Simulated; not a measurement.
Consider the energy change from cell B to cell A (1 Si replaced by Ga). Reaction: cell B + Ga (Cmce) → cell A + Si (diamond). Negative: the products are lower in energy.

Cell A: a periodic stack of composition Ga5Si7P4, 3.32 g/cm³, strained in plane, with a, b and their angle held at those of Si (diamond, Fd-3m); spin state with PBE: run without spin, k-point mesh 12×12×2.
```
CELL_PARAMETERS angstrom
      3.86767     0.00000     0.00000
      0.00000     3.86767     0.00000
      0.00000     0.00000    22.39952
ATOMIC_POSITIONS crystal
  Ga 0.00000 0.00000 0.00240
  P  0.50000 0.00000 0.06425
  Ga 0.50000 0.50000 0.12663
  P  0.00000 0.50000 0.18846
  Ga 0.00000 0.00000 0.25030
  P  0.50000 0.00000 0.31214
  Ga 0.50000 0.50000 0.37398
  P  0.00000 0.50000 0.43636
  Ga 0.00000 0.00000 0.49821
  Si 0.50000 0.00000 0.56718
  Si 0.50000 0.50000 0.62741
  Si 0.00000 0.50000 0.68930
  Si 0.00000 0.00000 0.75030
  Si 0.50000 0.00000 0.81131
  Si 0.50000 0.50000 0.87320
  Si 0.00000 0.50000 0.93342
```

Cell B: a periodic stack of composition Ga4Si8P4, 3.16 g/cm³, strained in plane, with a, b and their angle held at those of Si (diamond, Fd-3m); spin state with PBE: run without spin, k-point mesh 12×12×2.
```yaml
crystal:
  lattice:
    - [3.86767, 0.00000, 0.00000]
    - [0.00000, 3.86767, 0.00000]
    - [0.00000, 0.00000, 22.01219]
  atoms:
    - { symbol: Ga, position: [0.00000, 0.00000, 0.00030] }
    - { symbol: P, position: [0.50000, 0.00000, 0.06427] }
    - { symbol: Ga, position: [0.50000, 0.50000, 0.12641] }
    - { symbol: P, position: [0.00000, 0.50000, 0.19066] }
    - { symbol: Ga, position: [0.00000, 0.00000, 0.25236] }
    - { symbol: P, position: [0.50000, 0.00000, 0.31667] }
    - { symbol: Ga, position: [0.50000, 0.50000, 0.37802] }
    - { symbol: P, position: [0.00000, 0.50000, 0.44245] }
    - { symbol: Si, position: [0.00000, 0.00000, 0.50064] }
    - { symbol: Si, position: [0.50000, 0.00000, 0.56170] }
    - { symbol: Si, position: [0.50000, 0.50000, 0.62341] }
    - { symbol: Si, position: [0.00000, 0.50000, 0.68535] }
    - { symbol: Si, position: [0.00000, 0.00000, 0.74744] }
    - { symbol: Si, position: [0.50000, 0.00000, 0.80952] }
    - { symbol: Si, position: [0.50000, 0.50000, 0.87215] }
    - { symbol: Si, position: [0.00000, 0.50000, 0.93347] }
```

Reference: Si (diamond, Fd-3m), 2 atoms in the cell, the relaxed perfect crystal repeated, atoms not moved again, k-point mesh 12×12×17 on the run's own vectors.

Reference: Ga (Cmce), 4 atoms in the cell, k-point mesh 16×16×14 on the run's own vectors. Conventional cell: a = 4.5931 Å, b = 7.7357 Å, c = 4.5765 Å, α = 90.00°, β = 90.00°, γ = 90.00°.

Plane-wave PAW calculations with the program, its PAW set soft_1, cutoff 420 eV, 500 eV for r2SCAN. The structures are at rest with PBE, within the held lattices; other levels are single points on them. Neutral cells; Fermi-Dirac smearing of at most 0.10 eV in the solids, energies taken to zero width. The lattices are those relaxed with PBE or held as stated, so at other levels the solids can be strained, which adds to the spread. A dispersion term (D3(BJ), or D4 for r2SCAN) was computed beside these levels and is taken off wherever the name lacks it. Space groups of crystals are read within 0.01 Å. Nuclei at rest; no vibrational terms. Cells are local rest points, mostly with their start's symmetry. No correction for cell size. Cell A has symmetry P-4m2 within 0.02 Å and got no random move, so less symmetric positions, which may lie lower, weren't tried. Cell B has symmetry Pmm2 within 0.02 Å and got no random move, so less symmetric positions, which may lie lower, weren't tried.

Q: What value does r2SCAN give?

A: -0.29 eV, for cell B + Ga (Cmce) → cell A + Si (diamond).

Q: How does the value move with the functional?

A: 
```
Functional  value (eV)  less r2SCAN
----------  ----------  -----------
PBE              -0.23         0.06
```

The levels shown span 0.06 eV, from r2SCAN (-0.29) to PBE (-0.23).
